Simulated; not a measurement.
Start of a relaxation of (CdTe)6/(HgSe)6 zinc blende (001) superlattice on CdTe:

```
CELL_PARAMETERS angstrom
      4.67978     0.00000     0.00000
      0.00000     4.67978     0.00000
      0.00000     0.00000    37.96472
ATOMIC_POSITIONS crystal
  Cd 0.00000 0.00000 0.00000
  Te 0.50000 0.00000 0.04357
  Cd 0.50000 0.50000 0.08714
  Te 0.00000 0.50000 0.13071
  Cd 0.00000 0.00000 0.17427
  Te 0.50000 0.00000 0.21784
  Cd 0.50000 0.50000 0.26141
  Te 0.00000 0.50000 0.30498
  Cd 0.00000 0.00000 0.34855
  Te 0.50000 0.00000 0.39212
  Cd 0.50000 0.50000 0.43569
  Te 0.00000 0.50000 0.47926
  Hg 0.00000 0.00000 0.52092
  Se 0.50000 0.00000 0.56069
  Hg 0.50000 0.50000 0.60045
  Se 0.00000 0.50000 0.64022
  Hg 0.00000 0.00000 0.67998
  Se 0.50000 0.00000 0.71975
  Hg 0.50000 0.50000 0.75951
  Se 0.00000 0.50000 0.79927
  Hg 0.00000 0.00000 0.83904
  Se 0.50000 0.00000 0.87880
  Hg 0.50000 0.50000 0.91857
  Se 0.00000 0.50000 0.95833
```

Method: PBE (plane waves to 420 eV, PAW). No spin–orbit coupling. Its k-point mesh 7×7×1, Fermi–Dirac width 0.01 eV.

Held fixed: cell quantities a, b, angles; free forces relaxed under 0.02 eV/Å.

What does it relax into, and how much energy is released?

The energy falls by 0.153 eV, and the end has space group Pmm2, which the start had and the run cannot lower.

```
CELL_PARAMETERS angstrom
      4.67978     0.00000     0.00000
      0.00000     4.67978     0.00000
      0.00000     0.00000    37.02882
ATOMIC_POSITIONS crystal
  Cd 0.00000 0.00000 0.99236
  Te 0.50000 0.00000 0.03686
  Cd 0.50000 0.50000 0.08133
  Te 0.00000 0.50000 0.12612
  Cd 0.00000 0.00000 0.17072
  Te 0.50000 0.00000 0.21544
  Cd 0.50000 0.50000 0.26006
  Te 0.00000 0.50000 0.30478
  Cd 0.00000 0.00000 0.34943
  Te 0.50000 0.00000 0.39412
  Cd 0.50000 0.50000 0.43884
  Te 0.00000 0.50000 0.48332
  Hg 0.00000 0.00000 0.52810
  Se 0.50000 0.00000 0.56743
  Hg 0.50000 0.50000 0.60624
  Se 0.00000 0.50000 0.64485
  Hg 0.00000 0.00000 0.68352
  Se 0.50000 0.00000 0.72223
  Hg 0.50000 0.50000 0.76085
  Se 0.00000 0.50000 0.79956
  Hg 0.00000 0.00000 0.83815
  Se 0.50000 0.00000 0.87688
  Hg 0.50000 0.50000 0.91544
  Se 0.00000 0.50000 0.95442
```
